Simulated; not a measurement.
Base system: Rh in the fcc (Cu type) structure (space group Fm-3m, No. 225; a = 3.832 Å; relaxed with 0.1 eV smearing). Axes: x, y, z lie along the cube axes.

The values are results of DFT with PBE, PAW potentials and a 420 eV plane-wave cutoff, no SOC, not measurements.

For the base:

```
Item               Result
---------------  --------
Pressure          0.0 GPa
Volume per atom  14.07 Å³
```

Now apply this change: biaxial strain +3.00 %, plane normal [001], relaxed out of plane (Cartesian); in-plane vectors clamped, the third vector and the atoms free.

Question: What happens to the pressure, volume per atom and energy relative to the base?

Answer: The pressure (mean of the normal stresses, compression positive) goes from zero to -7.2 GPa; the volume per atom grows by 0.46 Å³ to 14.53 Å³; the energy goes up by 30 meV/atom.

Whether these cells are dynamically stable was not tested. All final runs are without spin polarisation. Rh lies near a magnetic instability that expansion can trigger; it was not tested.
